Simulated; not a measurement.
# Effect of In → Cd on In2O3

The reference is In2O3 in the corundum structure (space group R-3c, No. 167; a = 5.513 Å, c = 14.535 Å (hexagonal axes)).

One thing is altered: every In is replaced by Cd, then cell and atoms are relaxed.

Level of theory: PBEsol (PAW, no spin-orbit coupling). Settings: 10×10×10 k-points, 0.05 eV Fermi–Dirac smearing, for the changed cell.

The volume per atom rises by 0.65 Å³ (12.75 Å³ → 13.40 Å³) and the density drops by 0.47 g/cm³, from 7.23 g/cm³ to 6.76 g/cm³. The lattice parameter a grows by 0.118 Å to 5.631 Å and the c/a ratio shrinks by 0.0363, from 2.637 to 2.600. The space group stays R-3c (No. 167) and the shortest interatomic distance rises by 0.0527 Å, from 2.131 Å to 2.183 Å. The band gap goes from 1.11 eV to zero and the magnetic state changes from not spin-polarised to ferromagnetic. The largest site moment goes from zero to 0.57 μB.

Final structure:

```
Cd2O3
1.0
    2.81549     1.62553     4.88108
   -2.81549     1.62553     4.88108
    0.00000    -3.25105     4.88108
Cd O
4 6
Direct
  0.14361   0.14361   0.14361
  0.85639   0.85639   0.85639
  0.35639   0.35639   0.35639
  0.64361   0.64361   0.64361
  0.54404   0.25000   0.95596
  0.45596   0.75000   0.04404
  0.95596   0.54404   0.25000
  0.04404   0.45596   0.75000
  0.25000   0.95596   0.54404
  0.75000   0.04404   0.45596
```

Other magnetic orders, which the real material may have, were not ruled out. No phonon test of stability was made. As relaxed here, Cd2O3 is a hypothetical phase, not in the database extracts checked.
